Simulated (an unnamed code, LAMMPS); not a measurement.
**Amorphous carbon, 512 atoms, cooled at 50 K/ps under 10 GPa**

Cell 16.74 × 16.74 × 16.74 Å, C512, 512 atoms. Prepared with LCBOP (C.lcbop) in LAMMPS: heated to 4700 K at 1.8 g/cm3, cooled to 500 K at 50 K/ps under 10 GPa, released and minimised. 

That structure was relaxed on with PBE, support functions at accuracy medium on the grid of 420 eV in the unnamed code. Basis: localised support functions (accuracy medium) on a full density matrix. k-points: zone centre alone; occupations: Fermi-Dirac, 0.050 eV; spin polarisation not allowed. Spin-orbit coupling is left out.

The relaxation was stopped after a set number of steps, with force components up to 1.626 eV/Å left.

**Question.** What does DFT change in the classical structure?

**Answer.** At the fixed cell, some threefold atoms become fourfold and the bond angles spread more widely; atoms move by 0.250 Å root mean square, 1.03 Å at most.
```tsv
quantity	classical minimum	after DFT steps
2-fold atoms (%)	2.9	2.5
3-fold atoms (%)	96.9	93.4
4-fold atoms (%)	0.2	4.1
spread of bond angles (°)	8.5	11.9
energy over diamond, each by its own level (eV/atom)	0.300	0.697
```
